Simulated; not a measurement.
# ZrO₂ (Pnma, No. 62, 12 atoms in the cell; start mp-755089; a measured phase of this formula has another space group)

Calculation: LDA (plane waves, PAW).

Settings: plane-wave cutoff 520 eV, 6×10×6 k mesh (along the axes of the cell as run), Fermi–Dirac smearing 0.01 eV, scalar-relativistic PAW data made under PBE.

Cell (relaxed at this level):

ZrO2 has the orthorhombic space group Pnma (No. 62), Pearson symbol oP12. Cell: a = 7.5808 Å, b = 3.3987 Å, c = 5.3484 Å, α = 90.00°, β = 90.00°, γ = 90.00°. Zr on 4c sees 7 O at 2.048–2.215 Å. O1 on 4c sees 4 Zr at 2.131–2.215 Å. O2 on 4c is coordinated by 3 Zr at 2.048–2.098 Å (trigonal pyramidal). (Neighbours: up to the widest gap in distance over summed covalent radii, below 1.35, at either atom; cation-cation and far metal-metal contacts left out.)

- band gap: 4.17 eV
- smallest direct gap on the k points sampled: 4.34 eV
- Γ–Γ gap: 4.43 eV

Spin–orbit coupling is not included.

Static lattice: no zero-point or thermal effects.

Computing time: about 100 core-seconds (a rough figure).

A start named mp-… is a Materials Project structure, which need not be a measured phase.

The program is a first-principles code.
